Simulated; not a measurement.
# What I → Au does to CuI

Base system: CuI in the zinc blende structure (space group F-43m, No. 216; a = 6.0778 Å).

One thing is altered: full substitution I → Au; the structure is relaxed again.

All numbers come from Kohn–Sham DFT with the PBE functional, run with PAW and 420 eV plane waves, without spin-orbit coupling, earlier PAW set. k-mesh 14×14×14 (Γ-centred); smearing 0.05 eV (Fermi–Dirac), for the changed cell.

```json
[
 {"quantity": "volume per atom", "base": "28.06 Å³", "changed": "23.55 Å³", "shift": "-4.51 Å³"},
 {"quantity": "density", "base": "5.63 g/cm³", "changed": "9.18 g/cm³", "shift": "+3.55 g/cm³"},
 {"quantity": "lattice parameter a", "base": "11.485 bohr", "changed": "10.833 bohr", "shift": "-0.652 bohr"},
 {"quantity": "space group", "base": "F-43m (No. 216)", "changed": "F-43m (No. 216)", "shift": "–"},
 {"quantity": "band gap", "base": "1.10 eV", "changed": "zero", "shift": "–"}
]
```

Final structure:

```
CELL_PARAMETERS angstrom
      0.00000     2.86635     2.86635
      2.86635     0.00000     2.86635
      2.86635     2.86635     0.00000
ATOMIC_POSITIONS crystal
  Au 0.25000 0.25000 0.25000
  Cu 0.00000 0.00000 0.00000
```

Spin-orbit coupling, missing from the scalar runs, can matter with Au and I. Stability against distortions was not tested. As relaxed here, CuAu is a hypothetical phase, not in the database extracts checked. All final runs are without spin polarisation.
